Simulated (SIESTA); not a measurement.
Band structure of YCuO2 (R-3m, 4 atoms in the cell).

```
CELL_PARAMETERS angstrom
      1.76533     1.01921     5.67273
     -1.76533     1.01921     5.67273
      0.00000    -2.03843     5.67273
ATOMIC_POSITIONS crystal
  Y  0.50000 0.50000 0.50000
  Cu 0.00000 0.00000 0.00000
  O  0.10644 0.10644 0.10644
  O  0.89356 0.89356 0.89356
```

Computed with LDA PW92, numerical atomic orbitals TZP, PseudoDojo LDA standard norm-conserving potentials (rewritten from UPF to PSML) (SIESTA).

Settings: XC.functional = LDA; XC.authors = PW92; potentials = PseudoDojo LDA standard; PAO.BasisSize = TZP; PAO.EnergyShift = 0.005 Ry; MeshCutoff = 350 Ry; kgrid.MonkhorstPack = 6 6 6; OccupationFunction = FD; ElectronicTemperature = 10 K; MaxSCFIterations = 150; SCF.Mixer.Method = Pulay; SCF.Mixer.Weight = 0.1; SCF.Mixer.History = 8; SCF.DM.Tolerance = 1.0E-05.

The starting cell comes from a database of computed structures (which also holds hypothetical and non-ambient phases and stackings), without a prior relaxation at this level. Values carry the incompleteness of an atom-centred basis.

Problem. Predict the gap along the standard path and the places of the band edges.

Solution. The gap along the path is 2.65 eV, from Z to L; the smallest direct gap on it is 2.71 eV. Another conduction valley lies within 0.1 eV, so the order of the valleys is not sure.

Levels in eV from the top of the valence band on the path, bands 18 to 22:
```csv
point,18,19,20,21,22
Γ,-1.05,-1.05,-0.76,-0.76,2.68
L,-0.77,-0.26,-0.20,-0.06,2.65
B1,-0.94,-0.53,-0.29,-0.13,3.66
B,-0.94,-0.53,-0.29,-0.13,3.66
Z,-1.02,-1.02,0.00,0.00,4.13
X,-0.95,-0.55,-0.24,-0.14,3.59
Q,-0.95,-0.55,-0.24,-0.14,3.59
F,-0.77,-0.72,-0.51,-0.18,3.65
P1,-0.77,-0.52,-0.38,-0.20,3.20
P,-0.77,-0.52,-0.38,-0.20,3.20
```

Higher empty bands are left out: an atom-centred basis made for the valence describes them poorly.
